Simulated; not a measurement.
The reference is WSe₂ (space group P6_3/mmc, No. 194; a = 3.2305 Å, c = 12.4111 Å; layered, stacked along the Cartesian z axis). Axes: x lies along a and z along c of the hexagonal cell.

Method: plane-wave PAW DFT at the PBEsol-D3(BJ) level (unnamed code 420 eV), no SOC.

Strains are applied to the cell and any free atomic positions relax.

One change was made to it. Results:

```csv
quantity,base,after
shortest interatomic distance,2.511 Å,2.502 Å
energy relative to the base (free energy F),0 meV/atom,+4.5 meV/atom
band gap,0.67 eV,0.65 eV
```

Task: Which change produced these results?
A. uniaxial strain ε_xx = −1.80 %
B. uniaxial strain ε_xx = −0.60 %
C. uniaxial strain ε_xx = −3.00 %
D. uniaxial strain ε_xx = −2.40 %

Result: A, uniaxial strain ε_xx = −1.80 %. For comparison, the energy relative to the base in the other runs: uniaxial strain ε_xx = −3.00 % gives +13 meV/atom; uniaxial strain ε_xx = −2.40 % gives +8.2 meV/atom; uniaxial strain ε_xx = −0.60 % gives +0.5 meV/atom.

With W present, leaving out spin-orbit coupling can change the band edges. Whether these cells are dynamically stable was not tested.
